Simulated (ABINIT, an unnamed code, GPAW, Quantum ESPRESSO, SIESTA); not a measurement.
# One structure in several programs: CaTiS2 (P-3m1, 4 atoms in the cell)

Self-consistent single point.

```yaml
crystal:
  lattice:
    - [3.64514, 0.00000, 0.00000]
    - [-1.82257, 3.15678, 0.00000]
    - [0.00000, 0.00000, 6.54150]
  atoms:
    - { symbol: Ca, position: [0.00000, 0.00000, 0.50000] }
    - { symbol: Ti, position: [0.00000, 0.00000, 0.00000] }
    - { symbol: S, position: [0.33333, 0.66667, 0.78034] }
    - { symbol: S, position: [0.66667, 0.33333, 0.21966] }
```

Shared settings, as the unnamed code writes them: kpoints.mp_grid.grid = 4 4 2; scf.occupations.method = fermi_dirac; scf.occupations.width = 0.1 eV. Potentials and cutoffs stand in the table.

```csv
code,model,pressure (GPa),largest force (eV/Å),cutoff
GPAW,"PBEsol, GPAW PAW datasets PBEsol (made by gpaw-setup)",-2.99,0.168,850 eV
SIESTA,"GGA PBEsol, numerical atomic orbitals TZP, PseudoDojo PBEsol standard norm-conserving potentials (rewritten from UPF to PSML)",2.20,0.620,grid 300 Ry
Quantum ESPRESSO,"PBEsol, SSSP 1.1.2 efficiency (PBE) pseudopotentials",-3.37,0.172,50 Ry
ABINIT,"PBEsol, PAW (JTH v2.0 PBE PAW, files made for PBE)",-3.34,0.156,30 Ha
unnamed code,"PBEsol, PAW files made with PBE",-3.43,0.166,420 eV
```

On the unnamed code's run: spin polarisation is off, so a magnetic state, if there is one, cannot be reached.

The spread over the programs that give each value: pressure within 5.63 GPa; largest force within 0.464 eV/Å.

SIESTA uses small atom-centred bases, whose incompleteness enters pressures, forces and empty levels differently from a plane-wave cutoff. The unnamed code's pressure is given at a fixed set of plane waves, as the other plane-wave codes print theirs. In the pressure, SIESTA (by 5.56) lies more than 1 GPa from the median of the plane-wave programs. In the force vectors, SIESTA (by 0.453) lies more than 0.08 eV/Å from the median of the plane-wave programs.

On the base mesh (7 7 4) the same programs gave: the unnamed code pressure -3.53 GPa; Quantum ESPRESSO pressure -3.48 GPa; ABINIT pressure -3.44 GPa; GPAW pressure -3.09 GPa; SIESTA pressure 2.19 GPa. The largest force changes far more with the mesh: on 7 7 4 it is 0.076 eV/Å in the unnamed code, 0.080 eV/Å in GPAW and 0.066 eV/Å in ABINIT, so the forces in the table, on 4 4 2, are not converged in k-points, though the plane-wave programs agree on them.

The starting cell comes from a database of computed structures (which also holds hypothetical and non-ambient phases and stackings), without a prior relaxation at this level.

Left out of this page: CP2K (on another mesh); Elk (not drawn, or without a comparable value).

Keys are those of the unnamed code.
